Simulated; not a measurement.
The reference is Ba in the bcc (W type) structure (space group Im-3m, No. 229; a = 4.8819 Å; relaxed with 0.1 eV smearing). Axes: x, y, z lie along the cube axes.

Method: PBEsol (PAW, no spin-orbit coupling).

The change: uniaxial strain ε_zz = −2.50 %, all other strain components held at zero; the atoms relax in the strained cell.

**Question.** Predict the stress tensor and what it implies for the stiffness.

**Answer.** Stress of the strained cell less that of the base (GPa, compression positive):
```
    0.2     0.0     0.0
    0.0     0.2     0.0
    0.0     0.0     0.3
```

Then −Δσ_ii/ε with ε = -0.0250 gives secant stiffness values (nonlinear terms included at this strain): C33 ≈ 14 GPa.

Stability against distortions was not tested.
